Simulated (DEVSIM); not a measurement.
Device: Au/ZrO2/n-Ge capacitor, at 300 K.

Layer 1 from the left is ZrO2, thickness (nm) 28.0. Layer 2 from the left is Ge, thickness (nm) 17000, Nd (cm⁻³) 1.2e15.

Metal gate on the left, work function 5.1 eV. Fixed charge at the semiconductor interface -1.7e11 cm⁻² (in units of +e); interface traps 2e10 cm⁻² eV⁻¹, uniform in energy, neutral level at 0.7 of the gap above the valence band.

Constants are typed, rounded textbook-type inputs, not results; the design itself was drawn at random and stands for no fabricated device. Values at 300 K.

ZrO2: gap (eV) 5.7, affinity (eV) 2.6, permittivity 25. Ge: gap (eV) 0.664, affinity (eV) 4, permittivity 16, Nc (cm⁻³) 1.04e19, Nv (cm⁻³) 6e18.

Simulated with DEVSIM: 1D Poisson equation in equilibrium, Boltzmann statistics, complete ionisation; no quantum confinement or tunnelling. Metal contacts follow the ideal Schottky-Mott rule: no Fermi-level pinning, no interface dipoles.

What does the simulation give for the threshold voltage (band bending 2φF), the flat-band voltage, the minimum of the low-frequency capacitance?

threshold voltage (band bending 2φF) 0.68 V; flat-band voltage 0.90 V; minimum of the low-frequency capacitance 0.0379 μF/cm².
